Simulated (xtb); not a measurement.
xtb 6.7.1, GFN1-xTB: Cu(OH)(hfac)(dme), charge 0, multiplicity 2, 33 atoms. The geometry is a generated start, not checked to be a minimum at this level.

| Quantity | Result |
|---|---|
| run flags | --grad |
| method | GFN1-xTB |
| --acc | 1 (default) |
| --etemp (K) | 300 (default) |
| basis functions | 114 |
| valence electrons | 131 |

Charge 0 and multiplicity 2 are set for this test and not shown to be the ground state. GFN-xTB has no spin term: --uhf 1 sets the occupations alone.

One run each on 1 thread. Values of broydamp tried: 0.02, 0.05, 0.1, 0.2, 0.4 (default), 0.6, 0.8, 1.

Predict the course of the SCC iterations along this series.

Fewest SCC iterations: 0.4 (default) with 11. The count rises to 33 at 0.02. All converge to one solution.

```csv
broydamp,SCC iterations,end
0.02,33,same solution
0.05,30,same solution
0.1,27,same solution
0.2,16,same solution
0.4 (default),11,same solution
0.6,15,same solution
0.8,19,same solution
1,21,same solution
```
